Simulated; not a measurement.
Band offsets of CdTe less CdSe at a (001) junction, both in the zinc blende type (CdSe held in this type, which need not be the stable form) on the lattice of CdSe, plain interfaces, from a 6/4 superlattice relaxed at PBE. Every level ran on that geometry; hybrids on coarser meshes.

Values marked by level come from PBE (plane waves to 420 eV, PAW); HSE06 (plane waves to 420 eV, PAW); HSE06 with spin-orbit coupling (plane waves to 420 eV, PAW). Geometries and values that name no level are of the first. Values not marked SOC have no spin–orbit coupling. Its k-point mesh 6×6×1, Fermi–Dirac width 0.01 eV. HSE06 ran on meshes of its own (5×5×3, 4×4×1, 4×4×3); its edges and gaps are taken over the mesh and over extra points off it, mostly where PBE has its edges.

```tsv
level	valence offset (eV)	conduction offset (eV)	alignment
PBE	+0.69	+0.66	type III
HSE06 edges, PBE line-up	___	___	___
HSE06	___	___	–
HSE06+SOC	___	___	___
```

Problem. Fill in the missing entries.

Solution. 
- HSE06 edges, PBE line-up, valence offset (eV): +0.79
- HSE06 edges, PBE line-up, conduction offset (eV): +0.69
- HSE06 edges, PBE line-up, alignment: type II
- HSE06, valence offset (eV): +0.82
- HSE06, conduction offset (eV): +0.72
- HSE06+SOC, valence offset (eV): +0.98
- HSE06+SOC, conduction offset (eV): +0.72
- HSE06+SOC, alignment: type II

Against the last row, PBE's valence offset differs by -0.29 eV and its conduction offset by -0.06 eV (PBE less that row); the type changes from type III to type II.
